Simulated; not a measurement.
The parent structure is KCl in the rock salt structure (space group Fm-3m, No. 225; a = 6.381 Å). Axes: x, y, z lie along the cube axes.

Calculations: unnamed code, PBE, PAW, cutoff 420 eV, scalar-relativistic without spin-orbit coupling.

Before the change:

The band gap is 5.05 eV.

One thing is altered: the cell is stretched by 1.00 % along z with no lateral relaxation, atoms relaxed at fixed cell.

Q: How does this affect the stress?

A: The stress (xx, yy, zz, yz, xz, xy; compression positive) amounts to (-0.06, -0.06, -0.33, 0.00, 0.00, 0.00) GPa.

Q: Predict the new band gap.

A: The band gap shrinks by 0.034 eV, from 5.05 eV to 5.01 eV.

Q: Estimate the effect on the energy relative to the base.

A: The energy increases by 0.3 meV/atom.

The cells carry an imposed strain or load. Gaps are read on the SCF mesh and a high-symmetry path. Whether these cells are dynamically stable was not tested.
